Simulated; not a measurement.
## Effect of x(Te) = 0.333, 12 atoms, P3m1 on CdS

Start from CdS in the wurtzite structure (space group P6_3mc, No. 186; a = 4.1235 Å, c = 6.7111 Å).

The other end (x = 1) is CdTe in the wurtzite structure (space group P6_3mc, No. 186; a model cell, its experimental status unchecked): 34.18 Å³/atom, gap 0.69 eV; this end may not be an ambient phase.

Modification: Te replaces 33.3 % of the S, ordered in a cell of 12 atoms (starting symmetry P3m1) and fully relaxed.

Calculations: PBEsol (PAW, without spin-orbit coupling). Γ-centred 9×9×2 mesh, Fermi–Dirac width 0.05 eV, for the changed cell.

* **Density**: 5.30 g/cm³ (base 4.86 g/cm³)
* **Band gap**: zero (base 1.09 eV)
* **Mixing energy**: +0.04 eV/atom (to 0.01 eV only: unlike meshes or grids) (against an end that may be hypothetical)
* **Deviation of the volume from the linear (Vegard-type) interpolation**: -0.9 %
* **Mean first-shell distances**: S–Cd 2.559 Å (shortest in the end compound 2.521 Å), Te–Cd 2.755 Å (shortest in the end compound 2.809 Å)

Final structure:

```
CELL_PARAMETERS angstrom
      4.27349     0.00000     0.00000
     -2.13674     3.70095     0.00000
      0.00000     0.00000    20.95161
ATOMIC_POSITIONS crystal
  Cd 0.33333 0.66667 0.01135
  Cd 0.33333 0.66667 0.66767
  Cd 0.33333 0.66667 0.32110
  Cd 0.66667 0.33333 0.85723
  Cd 0.66667 0.33333 0.47633
  Cd 0.66667 0.33333 0.16625
  Te 0.33333 0.66667 0.80028
  S  0.33333 0.66667 0.44211
  S  0.33333 0.66667 0.13221
  S  0.66667 0.33333 0.97712
  Te 0.66667 0.33333 0.61078
  S  0.66667 0.33333 0.28718
```

Each cell is one ordered arrangement of few atoms, which overstates ordering effects compared with a random alloy. With Te present, leaving out spin-orbit coupling can change the band edges. Stability against distortions was not tested. All final runs are without spin polarisation. This is not the structure that CdTe has at room temperature and ambient pressure. A zero or small gap of Cd3TeS2 can be the functional's error rather than a property of the material.
